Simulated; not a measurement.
**A computed series for PtS2: pressure series**

The reference is PtS₂ in the CdI2 type structure (space group P-3m1, No. 164; a = 3.584 Å, c = 4.657 Å; layered, stacked along the Cartesian z axis).

Cell and atoms are relaxed at each pressure.

All numbers come from PBE-D3(BJ), PAW, 420 eV (scalar-relativistic without spin-orbit coupling).

Notes on the quantities. enthalpy: H = E + PV relative to the base's energy.

```json
[
 {"case": "base", "volume per atom": "17.26 Å³", "band gap": "zero", "c/a ratio": "1.299", "enthalpy": "–"},
 {"case": "pressure −1 GPa", "volume per atom": "17.82 Å³", "band gap": "0.25 eV", "c/a ratio": "1.339", "enthalpy": "-0.11 eV/atom"},
 {"case": "pressure 0.3 GPa", "volume per atom": "17.14 Å³", "band gap": "zero", "c/a ratio": "1.291", "enthalpy": "+0.03 eV/atom"},
 {"case": "pressure 0.7 GPa", "volume per atom": "16.99 Å³", "band gap": "zero", "c/a ratio": "1.281", "enthalpy": "+0.07 eV/atom"},
 {"case": "pressure 1.5 GPa", "volume per atom": "16.73 Å³", "band gap": "zero", "c/a ratio": "1.265", "enthalpy": "+0.16 eV/atom"},
 {"case": "pressure 3 GPa", "volume per atom": "16.35 Å³", "band gap": "zero", "c/a ratio": "1.244", "enthalpy": "+0.31 eV/atom"},
 {"case": "pressure 5 GPa", "volume per atom": "15.97 Å³", "band gap": "zero", "c/a ratio": "1.225", "enthalpy": "+0.52 eV/atom"},
 {"case": "pressure 7.5 GPa", "volume per atom": "15.59 Å³", "band gap": "zero", "c/a ratio": "1.208", "enthalpy": "+0.76 eV/atom"},
 {"case": "pressure 10 GPa", "volume per atom": "15.27 Å³", "band gap": "zero", "c/a ratio": "1.195", "enthalpy": "+1.00 eV/atom"}
]
```

With Pt present, leaving out spin-orbit coupling can change the band edges. Load acts through the strain it causes; cell and atoms are relaxed under it. No phonon test of stability was made. Competing high-pressure phases were not computed. All final runs are without spin polarisation. A zero or small gap of PtS2 can be the functional's error rather than a property of the material.
